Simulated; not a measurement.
# Nb5Si3: biaxial strain +2.54 %, plane normal [001], relaxed out of plane

Start from Nb5Si3 (space group P6_3/mcm, No. 193; a = 7.5075 Å, c = 5.2235 Å). Axes: x lies along a and z along c of the hexagonal cell.

The change: biaxial strain +2.54 %, plane normal [001], relaxed out of plane (Cartesian); in-plane vectors clamped, the third vector and the atoms free.

All numbers come from PBEsol (PAW, without spin-orbit coupling). Γ-centred 6×6×7 mesh, Fermi–Dirac width 0.05 eV.

```json
[
 {"quantity": "volume per atom", "base": "15.94 Å³", "changed": "16.55 Å³", "shift": "+0.61 Å³"},
 {"quantity": "space group", "base": "P6_3/mcm (No. 193)", "changed": "P6_3/mcm (No. 193)", "shift": "–"},
 {"quantity": "pressure (mean of the normal stresses, compression positive)", "base": "0.0 GPa", "changed": "-6.8 GPa", "shift": "-6.8 GPa"},
 {"quantity": "band gap", "base": "zero", "changed": "zero", "shift": "–"},
 {"quantity": "out-of-plane strain (rough)", "base": "–", "changed": "-1.25 %", "shift": "–"}
]
```

Final structure (turned so that z lies along the plane normal):

```
Nb5Si3
1.0
    7.69820     0.00000     0.00000
    3.84910     6.66684     0.00000
    0.00000     0.00000     5.15837
Nb Si
10 6
Cartesian
  6.72816   1.68016   3.86878
  4.81914   4.98668   1.28959
  5.75812   0.00000   1.28959
  1.94008   0.00000   3.86878
  2.87906   4.98668   3.86878
  0.97004   1.68016   1.28959
  7.69820   4.44456   2.57919
  3.84910   2.22228   2.57919
  3.84910   2.22228   0.00000
  7.69820   4.44456   0.00000
  6.19063   2.61120   1.28959
  5.35668   4.05564   3.86878
  4.68305   0.00000   3.86878
  3.01515   0.00000   1.28959
  2.34153   4.05564   1.28959
  1.50757   2.61120   3.86878
```

Cost of the whole job for the changed cell (relaxation, final SCF and bands): very roughly 9 core-minutes.

Without a gap, meshes like the base's 6×6×7 leave anisotropic stresses uncertain by several tenths of a GPa, and small strain energies with them. Whether these cells are dynamically stable was not tested. The final runs are not spin-polarised. Nb5Si3 is a metal, so the zero gap is expected.
